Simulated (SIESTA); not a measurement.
Band structure of CdSiP2 (I-42d, 8 atoms in the cell).

```xyz
8
Lattice="-2.7525 2.7525 5.4243 2.7525 -2.7525 5.4243 2.7525 2.7525 -5.4243" Properties=species:S:1:pos:R:3 pbc="T T T"
Cd     0.0000     2.7525     2.7122
Cd     0.0000     0.0000     0.0000
Si     2.7525     0.0000     2.7122
Si     0.0000     0.0000     5.4243
P      1.3762     1.4170    -1.3561
P      1.3762     1.3355     4.0682
P      4.0880     1.3762     1.3561
P     -1.3355     1.3762     6.7804
```

Method: SIESTA with GGA PBE, numerical atomic orbitals DZP, PseudoDojo PBE standard norm-conserving potentials (rewritten from UPF to PSML).

Settings: XC.functional = GGA; XC.authors = PBE; potentials = PseudoDojo PBE standard; PAO.BasisSize = DZP; PAO.EnergyShift = 0.01 Ry; MeshCutoff = 400 Ry; kgrid.MonkhorstPack = 5 5 5; OccupationFunction = MP; OccupationMPOrder = 0; ElectronicTemperature = 136 meV; MaxSCFIterations = 150; SCF.Mixer.Method = Pulay; SCF.Mixer.Weight = 0.25; SCF.Mixer.History = 8.

The starting cell was generated: these elements placed on a structure prototype, without a prior relaxation; it need not be a known phase or ordering of this composition. Its lattice was rescaled by a random factor within 2.5 % of one. Values carry the incompleteness of an atom-centred basis.

Question: Predict the gap along the standard path and the places of the band edges.

Answer: The gap along the path is 1.25 eV, from Γ to a point between Z and S1; the smallest direct gap on it is 1.29 eV.

Levels in eV from the top of the valence band on the path, bands 31 to 35:
| point | 31 | 32 | 33 | 34 | 35 |
|---|---|---|---|---|---|
| Γ | -2.55 | -0.10 | -0.10 | 0.00 | 1.29 |
| X | -1.15 | -1.15 | -0.61 | -0.61 | 1.55 |
| Y | -1.24 | -1.24 | -0.97 | -0.97 | 1.86 |
| S | -2.36 | -2.08 | -1.11 | -0.72 | 1.49 |
| Z | -1.90 | -1.90 | -1.22 | -1.22 | 1.37 |
| S1 | -2.36 | -2.08 | -1.11 | -0.72 | 1.49 |
| N | -2.41 | -1.82 | -1.68 | -0.85 | 2.41 |
| P | -1.13 | -1.13 | -0.98 | -0.98 | 2.15 |
| Y1 | -1.24 | -1.24 | -0.97 | -0.97 | 1.86 |

Higher empty bands are left out: an atom-centred basis made for the valence describes them poorly.
